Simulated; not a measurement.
SrGaSnH, element substitutions

The reference is SrGaSnH (space group P3m1, No. 156; a = 4.4230 Å, c = 5.0210 Å).

Each row replaces one element on all its sites; cell and atoms are relaxed.

Computed with Kohn–Sham DFT with the PBEsol functional, run with PAW and 420 eV plane waves, spin-orbit coupling left out.

```
variant     density  shortest interatomic distance  c/a ratio
-------  ----------  -----------------------------  ---------
base     5.41 g/cm³                        1.732 Å      1.135
Sr → Ca  4.87 g/cm³                        1.718 Å        [?]
Sr → Li  4.48 g/cm³                            [?]      1.494
Sn → Cd  5.59 g/cm³                        1.735 Å      0.931
Sn → Ge         [?]                        1.745 Å        [?]
```

Some entries are withheld; estimate them.


- Sr → Ca, c/a ratio: 1.115
- Sr → Li, shortest interatomic distance: 1.649 Å
- Sn → Ge, density: 5.17 g/cm³
- Sn → Ge, c/a ratio: 1.158

Stability against distortions was not tested. As relaxed here, LiGaSnH and SrCdGaH are hypothetical phases, not in the database extracts checked. All final runs are without spin polarisation. An odd electron count without spin: LiGaSnH. LiGaSnH and SrCdGaH changed shape or symmetry markedly on relaxing and may have left the parent's structure type.
